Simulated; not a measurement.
# The (111) surface of ScAl3 in its 1x1 cell (cut with top plane 3 Al + Sc, bottom plane 3 Al + Sc), outermost plane spacing 2.37 Å in the ideal cut

Computed with PBE (plane waves to 420 eV, PAW).

Set-up: 8 atoms, Al6Sc2, 2.4 Å thick at the start (only two atomic planes, with no bulk-like interior: the surface energy, work function and relaxation are this thin slab's own, not converged values for a thick crystal); mesh 8x8x1; 0.1 eV smearing; dipole correction on; all atoms relaxed; start symmetry kept, larger cells not searched; no spin, no spin-orbit, no U.

```yaml
surface energy (mean of both faces): 81 meV/Å²
surface_energy_before_relaxation: 1.32 J/m²
work_function_of_the_top_face: 4.03 eV
energy_released_by_relaxation: 0.072 eV
cost: about 90 core-seconds (a rough figure)
```
